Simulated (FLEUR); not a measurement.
# Several settings converged on CeO2 (I4mm, 3 atoms in the cell)

```
CELL_PARAMETERS angstrom
      0.00000     2.69148     2.69148
      2.69148     0.00000     2.69148
      2.69148     2.69148     0.00000
ATOMIC_POSITIONS crystal
  Ce 0.00929 0.00929 0.99071
  O  0.25000 0.25000 0.25000
  O  0.75000 0.75000 0.75000
```

Base method: PBE, all-electron FLAPW (FLEUR), scalar-relativistic valence.

Base settings: Kmax = 4.1 1/bohr; GmaxXC = 16.4 1/bohr; xcFunctional = pbe; jspins = 1; l_soc = F; mode = hist; fermiSmearingEnergy = 0.00036749 Htr; mesh (inpgen div1-3) = 3 3 3; inpgen gamma flag = false; Gmax = 16.4 1/bohr.

**The setting Gmax**

Moved along: GmaxXC.

The mesh stays at the base's, so the ladder's end is converged at best in this setting alone.

Only quantities that move along the ladder and can be compared are tabulated; the gap is left out on so coarse a mesh.

| Gmax | free energy less the last step's (meV/atom) |
|---|---|
| 9 1/bohr | 3.59 |
| 10.2 1/bohr | 0.43 |
| 12.3 1/bohr | -0.17 |
| 14.3 1/bohr | 0.04 |
| 16.4 1/bohr | -0.07 |
| 18.4 1/bohr | 0.00 |
| 20.5 1/bohr | 0.00 |

Coarsest Gmax that holds the free energy within 2 meV/atom of the last step, with all finer ones: 10.2 1/bohr; the step before is off by 3.6 meV/atom.

**The density cutoff**

Moved along: GmaxXC.

The second cell is the first with its lattice scaled by 0.98.

The mesh stays at the base's, so the ladder's end is converged at best in this setting alone.

Only quantities that move along the ladder and can be compared are tabulated; the gap is left out on so coarse a mesh.

| Gmax | free energy less the last step's (meV/atom) | energy of the compressed cell less the first (meV/atom) |
|---|---|---|
| 8.2 1/bohr | 2.68 | 84.10 |
| 9.2 1/bohr | 3.88 | 83.34 |
| 10 1/bohr | 1.00 | 83.92 |
| 11.6 1/bohr | -0.86 | 83.92 |
| 13 1/bohr | 0.26 | 83.93 |
| 14.2 1/bohr | 0.12 | 83.94 |
| 16.4 1/bohr | 0.00 | 83.90 |

Coarsest Gmax that holds the energy of the compressed cell less the first within 0.5 meV/atom of the last step, with all finer ones: 10 1/bohr; the step before is off by 0.56 meV/atom.

Coarsest Gmax that holds the free energy within 2 meV/atom of the last step, with all finer ones: 10 1/bohr; the step before is off by 3.9 meV/atom.

The energy difference between the two cells stays within 1 meV/atom of the last step's from 8.2 1/bohr on, the total only from 11.6 1/bohr on: much of the error is common to both cells and cancels.

On the base run: the starting cell has typed, rounded lattice constants, without a prior relaxation at this level. Its lattice was rescaled by up to half a per cent. One atom was moved a little off its site on purpose. The f electrons are in the valence without U or exact exchange, which can misplace them near the Fermi level. Spin-orbit terms, which matter for f shells, are left out. Values depend on the basis (sphere radii, cutoffs, local orbitals), which need not be converged.
